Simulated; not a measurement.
## LiCl: 6 layers

Consider LiCl in the rock salt structure (space group Fm-3m, No. 225; a = 5.151 Å). Axes: x, y, z lie along the cube axes.

It is then changed as follows: a free-standing slab of 6 layers (12 atoms, 2 a layer) is cut normal to the z axis, with 15 Å of vacuum and the in-plane cell held at bulk.

Computed with PBE (PAW; 420 eV plane waves; no SOC), earlier PAW set. Γ-centred 9×9×1 mesh, Fermi–Dirac width 0.05 eV, for the changed cell.

- Layer's space group (with vacuum): P4/nmm (No. 129)
- Shortest interatomic distance: 2.447 Å (base 2.575 Å)
- Band gap: 5.88 eV (base 6.26 eV)
- Gap character: indirect, X → Γ
- Smallest direct gap: 5.92 eV (base 6.26 eV)
- Excess energy per area of both faces (slab less bulk energy over the cell's area: twice a surface energy): 0.25 J/m²
- Thickness between the outermost nuclei: 12.98 Å
- Change of the spacing d12 from its bulk value of 2.575 Å: -2.8 %
- Change of the spacing d23 from its bulk value of 2.575 Å: +1.6 %

Slab and bulk use different k-meshes, which limits the precision of the excess energy. Whether these cells are dynamically stable was not tested. Labels are those of the standard path for the cell's own space group.
